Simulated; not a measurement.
The starting structures come from a database of crystals and need not be the phases stable at ambient conditions.

## Evanescent states of HfSe$_{2}$ (P-3m1, CdI2 type, 3 atoms a cell, 24.3 Å³ an atom, 2 GPa at this level) along the normal of (001)

Calculation: r2SCAN (plane waves, PAW).

The gap is the functional's own, uncorrected, and κ follows it; spin-orbit coupling is left out. Mid-gap means the computed energy nearest the middle.

Energies count from the valence-band top; κ is the least over a 12×12 mesh across the current.

```
E (eV)  κ (1/Å)  where
------  -------  -----
0.03      0.031      Γ
0.07      0.053      Γ
0.12      0.067      Γ
0.17        ___      Γ
0.23        ___      Γ
0.28        ___      Γ
0.33        ___      Γ
0.38        ___      Γ
0.42        ___      Γ
0.47      0.121      Γ
0.53      0.115  off Γ
0.57      0.043  off Γ
```

Question: Fill in the missing entries.

Answer: 
- 0.17, κ (1/Å): 0.079
- 0.23, κ (1/Å): 0.088
- 0.28, κ (1/Å): 0.097
- 0.33, κ (1/Å): 0.104
- 0.38, κ (1/Å): 0.110
- 0.42, κ (1/Å): 0.116
